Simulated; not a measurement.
Structures of equal composition on the (111) surface of germanium: Si on all surface atoms, Cl on every dangling bond; Si on all atoms bonded under the surface atoms, Cl on every dangling bond. The slabs share one bottom face, and each structure is named by its start. These are constructed structures in small cells; real faces may alloy, dewet or reconstruct in larger ones, and not all known structures of the face are among them. Slabs of about 15 Å with all that they carry, Fermi-Dirac smearing of 0.025 eV. Bottom of the slabs: built like the top, H on every dangling bond, free. Relaxed from the named starts with such symmetry as they have, on meshes of like density; energies extrapolated to zero smearing; no spin-orbit coupling, no U. Spin-polarised runs, if any, are marked in brackets, and their order is one that fits the cell; the others ran without spin. Where a second, spin-polarised start was run, the lower counts.

The numbers are results of PBE (plane waves to 420 eV, PAW), not measurements.

Task: Put the candidates in order of energy per 1x1 cell, lowest first, for PBE.

Result: Si on all surface atoms, Cl on every dangling bond (0.000 eV), Si on all atoms bonded under the surface atoms, Cl on every dangling bond (0.348 eV)
